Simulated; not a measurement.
**Short convergence ladders for a (001) slab of SrO (cut from a parent of space group no. 225; 8 atoms in the cell)**

```
CELL_PARAMETERS angstrom
      3.63043     0.00000     0.00000
     -3.63043     3.63043     0.00000
      0.00000     0.00000    21.70131
ATOMIC_POSITIONS crystal
  O  0.00000 0.50000 0.44085
  O  0.00000 0.00000 0.32256
  O  0.00000 0.50000 0.67744
  O  0.00000 0.00000 0.55915
  Sr 0.00000 0.00000 0.44085
  Sr 0.00000 0.50000 0.32256
  Sr 0.00000 0.00000 0.67744
  Sr 0.00000 0.50000 0.55915
```

Base method: PBEsol, PAW files made with PBE (plane waves).

Base settings: basis.ecutwfc = 420 eV; kpoints.mp_grid.grid = 9 9 1; hamiltonian.xc = pbesol; hamiltonian.pseudopotentials = {kind: paw} (the program's default PAW files); scf.occupations.method = fermi_dirac; scf.occupations.width = 0.05 eV.

The count of work is k-points × plane waves × bands × iterations; it is no time. 

**The k-point mesh**

Only quantities that move along the ladder and can be compared are tabulated.

| kpoints.mp_grid.grid | free energy less the last step's (meV/atom) | largest difference of a force vector from the last step's (eV/Å) | gap on the mesh (eV) | count of work / last |
|---|---|---|---|---|
| 3 3 1 | 5.98 | 0.010 | 2.649 | 0.033 |
| 4 4 1 | 0.80 | 0.002 | 2.661 | 0.066 |
| 5 5 1 | 0.13 | 0.000 | 2.664 | 0.066 |
| 6 6 1 | 0.05 | 0.000 | 2.664 | 0.11 |
| 7 7 1 | 0.00 | 0.000 | 2.664 | 0.11 |
| 8 8 1 | -0.01 | 0.000 | 2.664 | 0.16 |
| 9 9 1 | 0.00 | 0.000 | 2.664 | 0.16 |
| 11 11 1 | 0.00 | 0.000 | 2.664 | 0.23 |
| 13 13 1 | 0.01 | 0.000 | 2.664 | 0.31 |
| 15 15 1 | 0.00 | 0.000 | 2.664 | 0.40 |
| 17 17 1 | 0.00 | 0.000 | 2.664 | 0.49 |
| 20 20 1 | 0.00 | 0.000 | 2.664 | 0.73 |
| 24 24 1 | 0.00 | 0.000 | 2.664 | 1.0 |

Coarsest kpoints.mp_grid.grid that holds the free energy within 0.5 meV/atom of the last step, with all finer ones: 5 5 1, at 0.066 of the last step's count of work; the step before is off by 0.80 meV/atom.

Coarsest kpoints.mp_grid.grid that holds the forces within 0.005 eV/Å of the last step, with all finer ones: 4 4 1, at 0.066 of the last step's count of work; the step before is off by 0.010 eV/Å.

**The depth of the slab**

On a (001) slab of SrO (cut from a parent of space group no. 225; 4 atoms in the cell), and deeper slabs.

The mesh stays at the base's, so the ladder's end is converged at best in this setting alone.

Only quantities that move along the ladder and can be compared are tabulated.

| atoms | gap on the mesh (eV) | count of work / last |
|---|---|---|
| 4 | 2.456 | 0.054 |
| 8 | 2.664 | 0.16 |
| 12 | 2.726 | 0.29 |
| 16 | 2.745 | 0.46 |
| 20 | 2.751 | 0.73 |
| 24 | 2.754 | 1.0 |

Smallest size that holds the gap on the mesh within 0.02 eV of the last step, with all finer ones: 16; the step before is off by 0.028 eV.

On the base run: the starting cell has typed, rounded lattice constants, without a prior relaxation at this level. The slab is cut from that crystal, and its faces are unrelaxed. Its lattice was rescaled by up to half a per cent. Spin polarisation is off, though cut faces can carry moments; a gap of a slab can lie between surface states.

Keys are those of the program.
